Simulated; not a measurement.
Start from ZnSiP$_{2}$ in the chalcopyrite structure (space group I-42d, No. 122; a = 5.4185 Å, c = 10.5397 Å). Axes: x, y, z lie along a, b, c of the conventional cell.

Computed with Kohn–Sham DFT with the PBE functional, run with PAW and 420 eV plane waves, scalar-relativistic without spin-orbit coupling.

One thing is altered: the cell is stretched by 2.25 % along z with no lateral relaxation; the atoms relax in the strained cell.

**Question.** Predict the stress tensor and what it implies for the stiffness.

**Answer.** Stress of the strained cell less that of the base (GPa, compression positive):
```
  -1.26    0.00    0.00
   0.00   -1.26    0.00
   0.00    0.00   -2.92
```

Then −Δσ_ii/ε with ε = 0.0225 gives secant stiffness values (nonlinear terms included at this strain): C33 ≈ 130 GPa, C13 ≈ 56 GPa and C23 ≈ 56 GPa.

As a check, the harmonic strain energy −½ V₀ Δσ:ε is 4.0 meV/atom; the computed energy rise is 4.0 meV/atom.

Stability against distortions was not tested.
